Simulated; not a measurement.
Starting structure for Cl on the 1x1 (0001) surface of Ti3Al (cut with top plane Al + 3 Ti), one in a 1x1 cell, started at the site 'hollow Al-Ti-Ti over Ti at depth 2.3 Å'.

Host crystal: Ti3Al, a metal or without a clear band gap (PBE).

```yaml
crystal:
  lattice:
    - [5.75552, 0.00000, 0.00000]
    - [-2.87776, 4.98443, 0.00000]
    - [0.00000, 0.00000, 26.00000]
  atoms:
    - { symbol: Al, position: [0.66667, 0.33333, 0.36313] }
    - { symbol: Ti, position: [0.17385, 0.82615, 0.36972] }
    - { symbol: Ti, position: [0.17385, 0.34770, 0.36972] }
    - { symbol: Ti, position: [0.65230, 0.82615, 0.36972] }
    - { symbol: Al, position: [0.33333, 0.66667, 0.45711] }
    - { symbol: Ti, position: [0.33793, 0.16896, 0.45293] }
    - { symbol: Ti, position: [0.83104, 0.66207, 0.45293] }
    - { symbol: Ti, position: [0.83104, 0.16896, 0.45293] }
    - { symbol: Al, position: [0.66667, 0.33333, 0.54289] }
    - { symbol: Ti, position: [0.16896, 0.83104, 0.54707] }
    - { symbol: Ti, position: [0.16896, 0.33793, 0.54707] }
    - { symbol: Ti, position: [0.66207, 0.83104, 0.54707] }
    - { symbol: Al, position: [0.33333, 0.66667, 0.63687] }
    - { symbol: Ti, position: [0.34770, 0.17385, 0.63028] }
    - { symbol: Ti, position: [0.82615, 0.65230, 0.63028] }
    - { symbol: Ti, position: [0.82615, 0.17385, 0.63028] }
    - { symbol: Cl, position: [0.16413, 0.83587, 0.71072] }
```

These are PBE (plane waves to 420 eV, PAW) values and carry that method's errors.

Slab: 17 atoms, 7.1 Å thick at the start under the adsorbate (thin: gaps and levels are the slab's own); k 6x6x1, smearing 0.1 eV, dipole-corrected; 8 atoms held, the rest relaxed; start symmetry kept, larger cells not searched; no spin, no spin-orbit, no U, no dispersion correction. Held atoms (counted from 1): 1, 2, 3, 4, 5, 6, 7, 8.

**Question.** Which atoms move most when this structure relaxes, how far, and what energy is gained?

**Answer.** the energy falls by 0.87 eV. At the end it is bonded to 3 Ti. In PBE it is, or lies within 0.03 eV of, the lowest of the starts that converged. Moves over a fifth of the largest (Å, atoms counted from 1):

```json
[
 {"atom": "Cl17", "Δx": "-1.42", "Δy": "0.82", "Δz": "-0.24"}
]
```

Path of the relaxation:

| step | E − E_final (eV) | largest force component (eV/Å) |
|---|---|---|
| 1 | 0.866 | 0.650 |
| 3 | 0.532 | 0.348 |
| 4 | 0.426 | 0.357 |
| 6 | 0.237 | 0.363 |
| 7 | 0.144 | 0.351 |
| 9 | 0.015 | 0.127 |
| 10 | 0.000 | 0.042 |
| 14 | 0.000 | 0.001 |
